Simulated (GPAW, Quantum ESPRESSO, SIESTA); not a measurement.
**ZnS (P6_3mc, 4 atoms in the cell) computed with different codes at matched settings**

Self-consistent single point.

```
CELL_PARAMETERS angstrom
      3.80580     0.00000     0.00000
     -1.90290     3.29592     0.00000
      0.00000     0.00000     6.23798
ATOMIC_POSITIONS crystal
  Zn 0.33333 0.66667 0.00014
  Zn 0.66667 0.33333 0.50014
  S  0.33333 0.66667 0.37486
  S  0.66667 0.33333 0.87486
```

Shared settings, as Quantum ESPRESSO writes them: occupations = smearing; smearing = fd; degauss = 0.0036749 Ry; K_POINTS = automatic 8 8 5 0 0 0. Potentials and cutoffs stand in the table.

```json
[
 {"code": "GPAW", "model": "PBE+U, GPAW PAW datasets PBE (gpaw-data 1.0.1)", "pressure (GPa)": "2.00", "largest force (eV/Å)": "0.002", "gap on the mesh (eV)": "2.633", "cutoff": "800 eV"},
 {"code": "SIESTA", "model": "GGA PBE+U, numerical atomic orbitals TZP, PseudoDojo PBE standard norm-conserving potentials (rewritten from UPF to PSML)", "pressure (GPa)": "2.91", "largest force (eV/Å)": "0.061", "gap on the mesh (eV)": "2.810", "cutoff": "grid 300 Ry"},
 {"code": "Quantum ESPRESSO", "model": "PBE+U, PSlibrary PAW (PBE) pseudopotentials", "pressure (GPa)": "3.03", "largest force (eV/Å)": "0.010", "gap on the mesh (eV)": "2.467", "cutoff": "50 Ry"}
]
```

Hubbard term: U Zn-3d 8 eV (on ortho-atomic projectors in Quantum ESPRESSO only).

Gaps are read on the mesh.

On GPAW's run: spin polarisation is off. The U value is a test value.

The spread over the programs that give each value: pressure within 1.03 GPa; largest force within 0.059 eV/Å; gap on the mesh within 0.343 eV.

SIESTA uses small atom-centred bases, whose incompleteness enters pressures, forces and empty levels differently from a plane-wave cutoff. The same U acts on different projectors in each program, which moves gaps, moments and pressures. In the gap, SIESTA (by 0.260) lies more than 0.12 eV from the median of the plane-wave programs.

The starting cell comes from a database of computed structures (which also holds hypothetical and non-ambient phases and stackings), without a prior relaxation at this level.

Left out of this page: unnamed code (on a method kept out of this collection); FLEUR (not drawn, or without a comparable value).
